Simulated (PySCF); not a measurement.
PySCF 2.14.0, CCSD(T) (frozen core)/cc-pvdz: isocyanic acid (N=C=O), 4 atoms. The geometry is a generated start, not checked to be a minimum at this level.

```yaml
basis: cc-pvdz
two_electron_scheme: exact four-centre integrals
frozen_core: true
mol.max_memory: 7000 MB
mf.init_guess: minao (default)
mf.DIIS: CDIIS (default)
mf.diis_space: 8 (default)
mf.conv_tol: 1e-09 (default)
basis functions (reference run): 47
```

```xyz
4

N     -0.6594     0.2569     0.0821
C      0.4733    -0.0149    -0.1705
O      1.5639    -0.0837    -0.5402
H     -1.3777    -0.1582     0.6285
```

Differences are taken against the run with all virtual orbitals; no run here is proven converged. Single runs; times are not shown.

Settings tried, all else as in the reference:
- FNO threshold = 0.003
- FNO threshold = 0.001
- FNO threshold = 3e-05
- FNO threshold = 0.0001
- FNO threshold = 0.0003

### Question
Sort the settings: which keep to the reference within 0.10 meV/atom in energy, and which don't?

### Answer
Within it: FNO threshold = 3e-05. Outside: FNO threshold = 0.0001; FNO threshold = 0.0003; FNO threshold = 0.001; FNO threshold = 0.003.

```tsv
setting	frozen orbitals (core included)	energy against the reference
the reference	—	—
FNO threshold = 3e-05	3	under 0.001 meV/atom
FNO threshold = 0.0001	4	+0.20 meV/atom
FNO threshold = 0.0003	6	+2.7 meV/atom
FNO threshold = 0.001	16	+48 meV/atom
FNO threshold = 0.003	21	+98 meV/atom
```

Total energies are compared; such shifts often cancel in part in energy differences. The FNO energies hold the MP2 energy of the dropped orbitals. Also tried and not ranked: FNO threshold = 1e-05 (same energy as a listed run); FNO threshold = 1e-06 (same energy as a listed run). The tolerance is a choice made for this comparison.
